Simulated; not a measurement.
Step 2 of the relaxation of B on the In site in zinc-blende InAs, charge 0: positions (Å) and forces (eV/Å). The numbers are results of PBE, PAW (plane waves to 420 eV), not measurements. 2×2×2 shifted k-points, no spin polarisation. The relaxation began from host sites, with small random moves. Other starts of this defect can end lower.

```
64
Lattice="12.3714 0.0000 0.0000 0.0000 0.0000 -12.3714 0.0000 12.3714 0.0000" Properties=species:S:1:pos:R:3:forces:R:3 pbc="T T T"
B      0.0073    -0.0454     0.0237   -0.0111    0.0545   -0.0323
In     0.0020     3.0717    -3.0799   -0.0146   -0.1201    0.1262
In     3.0753     3.0710     0.0038   -0.1285   -0.1284    0.0232
In     3.0856    -0.0055    -3.0797   -0.1259   -0.0069    0.1372
As     1.5487     4.6339    -1.5476    0.0080    0.0313   -0.0115
As     1.5484     1.5387    -4.6396    0.0070    0.0111   -0.0156
As     4.6416     1.5482    -1.5475    0.0257    0.0009   -0.0147
As     4.6382     4.6401    -4.6411    0.0078    0.0027    0.0038
In     0.0009     6.1816    -0.0037    0.0140   -0.0078    0.0028
In     0.0012     9.2901    -3.0785    0.0212    0.1236    0.1227
In     3.0881     9.2806     0.0115   -0.1108    0.1049   -0.0205
In     3.0930     6.1870    -3.0921   -0.0121   -0.0334    0.0167
As     1.4626    10.9063    -1.4373   -0.7683    0.7553    0.6971
As     1.5462     7.7331    -4.6379    0.0119    0.0577    0.0609
As     4.6416     7.7349    -1.5484   -0.0606    0.0543   -0.0109
As     4.6376    10.8205    -4.6436   -0.0520   -0.0078    0.0699
In     0.0003    -0.0024    -6.1879   -0.0026   -0.0006    0.0133
In    -0.0104     3.0889    -9.2829    0.0378   -0.1356   -0.1287
In     3.0902     3.0883    -6.1817    0.0028   -0.0126    0.0139
In     3.0819    -0.0034    -9.2826   -0.1348    0.0307   -0.1272
As     1.5501     4.6345    -7.7338    0.0056   -0.0470   -0.0458
As     1.4405     1.4473   -10.9024   -0.6715   -0.7534   -0.7675
As     4.6389     1.5478    -7.7333   -0.0584    0.0217   -0.0557
As     4.6353     4.6362   -10.8264   -0.0466   -0.0657    0.0091
In     0.0003     6.1809    -6.1855    0.0128    0.0116   -0.0059
In     0.0003     9.2899    -9.2958   -0.0067    0.1381   -0.1371
In     3.0903     9.2756    -6.1901   -0.0089    0.0009   -0.0083
In     3.0932     6.1834    -9.2807   -0.0109    0.0106   -0.0001
As     1.5444    10.8207    -7.7302    0.0102   -0.0103    0.0093
As     1.5465     7.7246   -10.8231   -0.0004   -0.0209    0.0027
As     4.6377     7.7272    -7.7322    0.0206   -0.0019    0.0055
As     4.6375    10.8251   -10.8207    0.0480   -0.0188    0.0172
In     6.1832    -0.0028     0.0004   -0.0019    0.0170    0.0038
In     6.1891     3.0983    -3.0939   -0.0315   -0.0212    0.0198
In     9.2959     3.0739    -0.0030    0.1287   -0.1421   -0.0288
In     9.2882    -0.0022    -3.0824    0.1101    0.0132    0.1060
As     7.7372     4.6380    -1.5424    0.0559   -0.0608   -0.0210
As     7.7360     1.5495    -4.6390    0.0522    0.0082    0.0648
As    10.9228     1.4341    -1.4581    0.7113   -0.6712    0.7717
As    10.8288     4.6356    -4.6332   -0.0263   -0.0570    0.0565
In     6.1868     6.1875     0.0016    0.0039   -0.0036   -0.0040
In     6.1894     9.2823    -3.0944    0.0044   -0.0077    0.0015
In     9.2940     9.2898    -0.0094    0.1338    0.1411    0.0137
In     9.2783     6.1861    -3.0908    0.0053    0.0139   -0.0058
As     7.7293    10.8243    -1.5474   -0.0143    0.0000   -0.0061
As     7.7334     7.7336    -4.6412    0.0012   -0.0143    0.0033
As    10.8266     7.7284    -1.5480   -0.0028   -0.0249   -0.0165
As    10.8257    10.8240    -4.6386   -0.0016   -0.0074   -0.0212
In     6.1863     0.0034    -6.1857    0.0195   -0.0093   -0.0139
In     6.1866     3.0962    -9.2779    0.0248   -0.0140   -0.0096
In     9.2862     3.0921    -6.1849   -0.0025   -0.0098   -0.0221
In     9.2983    -0.0027    -9.3012    0.1252    0.0030   -0.1373
As     7.7384     4.6398    -7.7317   -0.0162   -0.0001    0.0053
As     7.7293     1.5476   -10.8259   -0.0104   -0.0038    0.0097
As    10.8261     1.5444    -7.7324   -0.0291   -0.0048    0.0300
As    10.8250     4.6394   -10.8272   -0.0296    0.0319    0.0047
In     6.1887     6.1836    -6.1853   -0.0025    0.0027   -0.0062
In     6.1837     9.2751    -9.2773   -0.0187    0.0292   -0.0093
In     9.2826     9.2804    -6.1846    0.0027    0.0052    0.0082
In     9.2801     6.1875    -9.2807    0.0159   -0.0280   -0.0138
As     7.7381    10.8235    -7.7382    0.0658   -0.0047   -0.0589
As     7.7388     7.7393   -10.8249    0.0540    0.0555    0.0098
As    10.8260     7.7339    -7.7351   -0.0118    0.0670   -0.0646
As    10.9511    10.9389   -10.9575    0.6760    0.6584   -0.6194
```

The cell's energy here lies 1.04 eV above the relaxed end, reached after 7 steps.
